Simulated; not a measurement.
Structures of equal composition on the (111) surface of silicon: Ge on one of 4 surface atoms, no caps; Ge on one of 4 atoms of the third shell, no caps; Ge on one of 4 atoms under the surface, no caps. The slabs share one bottom face, and each structure is named by its start. These are constructed structures in small cells; real faces may alloy, dewet or reconstruct in larger ones, and not all known structures of the face are among them. Slabs of 32 Si and Ge atoms in a 2x2 cell, Fermi-Dirac smearing of 0.025 eV. Bottom of the slabs: built like the top, H on every dangling bond, free. Relaxed from the named starts with such symmetry as they have, on meshes of like density; energies extrapolated to zero smearing; no spin-orbit coupling, no U. All three were run without spin, though the half-filled dangling bonds of such bare faces can carry moments, which could lower the energies and reorder close ones. The buckling of the top atoms, which start and symmetry can steer, also enters the energies.

Computed with PBE (plane waves to 420 eV, PAW).

Rank these by energy per 1x1 cell (lowest first), as PBE gives it.

Ge on one of 4 surface atoms, no caps (0.000 eV, no gap on the mesh), Ge on one of 4 atoms of the third shell, no caps (0.151 eV (like top atoms buckled by 0.6 Å), no gap on the mesh), Ge on one of 4 atoms under the surface, no caps (0.162 eV (like top atoms buckled by 0.6 Å), no gap on the mesh)
